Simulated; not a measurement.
Start of a relaxation of (CdS)2/(CdSe)4 zinc blende (001) superlattice on CdS (CdS and CdSe held in this type, which need not be the stable form):

```yaml
crystal:
  lattice:
    - [4.19022, 0.00000, 0.00000]
    - [0.00000, 4.19022, 0.00000]
    - [0.00000, 0.00000, 18.69157]
  atoms:
    - { symbol: Cd, position: [0.00000, 0.00000, 0.00000] }
    - { symbol: S, position: [0.50000, 0.00000, 0.07925] }
    - { symbol: Cd, position: [0.50000, 0.50000, 0.15850] }
    - { symbol: S, position: [0.00000, 0.50000, 0.23775] }
    - { symbol: Cd, position: [0.00000, 0.00000, 0.31700] }
    - { symbol: Se, position: [0.50000, 0.00000, 0.40238] }
    - { symbol: Cd, position: [0.50000, 0.50000, 0.48775] }
    - { symbol: Se, position: [0.00000, 0.50000, 0.57313] }
    - { symbol: Cd, position: [0.00000, 0.00000, 0.65850] }
    - { symbol: Se, position: [0.50000, 0.00000, 0.74388] }
    - { symbol: Cd, position: [0.50000, 0.50000, 0.82925] }
    - { symbol: Se, position: [0.00000, 0.50000, 0.91463] }
```

The numbers are results of PBE (plane waves to 420 eV, PAW), not measurements. Spin–orbit coupling is left out. Its k-point mesh 6×6×2, Fermi–Dirac width 0.01 eV.

Held fixed: cell quantities a, b, angles; free forces relaxed under 0.02 eV/Å.

Question: What does it relax into, and how much energy is released?

Answer: The energy falls by 0.035 eV, and the end has space group P-4m2, which the start had and the run cannot lower.

```yaml
crystal:
  lattice:
    - [4.19022, 0.00000, 0.00000]
    - [0.00000, 4.19022, 0.00000]
    - [0.00000, 0.00000, 19.03750]
  atoms:
    - { symbol: Cd, position: [0.00000, 0.00000, 0.00251] }
    - { symbol: S, position: [0.50000, 0.00000, 0.08057] }
    - { symbol: Cd, position: [0.50000, 0.50000, 0.15850] }
    - { symbol: S, position: [0.00000, 0.50000, 0.23643] }
    - { symbol: Cd, position: [0.00000, 0.00000, 0.31450] }
    - { symbol: Se, position: [0.50000, 0.00000, 0.40043] }
    - { symbol: Cd, position: [0.50000, 0.50000, 0.48636] }
    - { symbol: Se, position: [0.00000, 0.50000, 0.57243] }
    - { symbol: Cd, position: [0.00000, 0.00000, 0.65850] }
    - { symbol: Se, position: [0.50000, 0.00000, 0.74457] }
    - { symbol: Cd, position: [0.50000, 0.50000, 0.83064] }
    - { symbol: Se, position: [0.00000, 0.50000, 0.91658] }
```
